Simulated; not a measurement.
System: MoSe2 (R3m, No. 160, 3 atoms in the cell; start mp-7581; a measured phase of this formula has another space group). Method: r²SCAN0 (plane waves, PAW).

Numerical settings: plane-wave cutoff 520 eV, 10×10×10 k mesh, Fermi–Dirac smearing 0.01 eV, no spin polarisation, scalar-relativistic PAW data made under PBE.

Cell (relaxed with PBEsol):

```
CELL_PARAMETERS angstrom
      1.63592     0.94450     6.56644
     -1.63592     0.94450     6.56644
      0.00000    -1.88899     6.56644
ATOMIC_POSITIONS crystal
  Mo 0.66680 0.66680 0.66680
  Se 0.41784 0.41784 0.41784
  Se 0.24903 0.24903 0.24903
```

Task: Predict the band gap, smallest direct gap on the k points sampled and Γ–Γ gap.

Result: 
* **band gap**: 2.22 eV
* **smallest direct gap on the k points sampled**: 2.94 eV
* **Γ–Γ gap**: 5.23 eV

Note: cell and atoms aren't relaxed at this level (largest force component 0.41 eV/Å, pressure -0.5 GPa); the cell has widely spaced layers and the level no dispersion term, so their spacing and the moduli can rest on weak binding.

Spin–orbit coupling is not included.

Static lattice: no zero-point or thermal effects.

A start named mp-… is a Materials Project structure, which need not be a measured phase.
